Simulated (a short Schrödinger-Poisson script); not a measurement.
MOS inversion layer, Al2O3 on p-type In0.53Ga0.47As

System: MOS inversion layer, Al2O3 on p-type In0.53Ga0.47As, at 300 K.

| layer | material | thickness (nm) | Na (cm⁻³) |
|---|---|---|---|
| 1 | Al2O3 | 4.3 | - |
| 2 | In0.53Ga0.47As | 600 | 4.4e17 |

The device is made up for the run: typed textbook-type constants, with dimensions and the other settings drawn at random. Al2O3: permittivity 9, conduction-band edge (eV) 3.16, gap (eV) 6.8, electron mass (mₑ) 0.3. In0.53Ga0.47As: permittivity 13.9, conduction-band edge (eV) 0, gap (eV) 0.74, Nv at 300 K (cm⁻³) 7.7e18.

Channel valleys (confinement mass, in-plane density-of-states mass, number): Γ 0.041, 0.041, 1. At the gate the conduction-band edge of layer 1 lies 3.36 eV − eVg above the Fermi level of the channel; the field vanishes at the back. Gaps are held at their typed values at every temperature. Mesh 0.03 nm at interfaces.

Solved with a short Schrödinger-Poisson script written for these runs: 1D Poisson equation in equilibrium, electrons quantum, Hartree (BenDaniel-Duke, 12 states a valley, the channel's in-plane mass for all, wave functions ending at the dielectric), parabolic valleys, classical holes, full ionisation, no traps, pinning or gate leakage.

```csv
Vg (V),electrons (cm⁻²),C (μF/cm²),Γ E0 (meV),Γ E1 (meV)
0.2,1.12e6,0.258,333.5,451.1
0.25,4.74e6,0.248,296.1,418.6
0.3,2.06e7,0.240,258.1,385.2
0.35,9.08e7,0.233,219.7,351.1
0.4,4.07e8,0.227,180.9,316.4
0.45,1.84e9,0.226,141.8,281.2
0.5,8.25e9,0.245,102.8,246.0
0.55,3.38e10,0.324,65.6,212.3
0.6,1.08e11,0.484,33.3,183.3
0.65,2.48e11,0.638,7.6,160.8
0.7,4.35e11,0.736,-13.1,143.1
0.75,6.52e11,0.791,-31.1,128.1
0.8,8.85e11,0.824,-47.5,114.6
0.85,1.13e12,0.845,-63.1,101.9
0.9,1.38e12,0.859,-78.3,89.6
0.95,1.63e12,0.871,-93.2,77.7
1,1.89e12,0.881,-107.8,66.0
1.05,2.15e12,0.891,-122.2,54.6
1.1,2.41e12,0.902,-136.3,43.6
```

Gate voltages with under 1e6 electrons/cm² are left out.

Subbands count from the Fermi level.
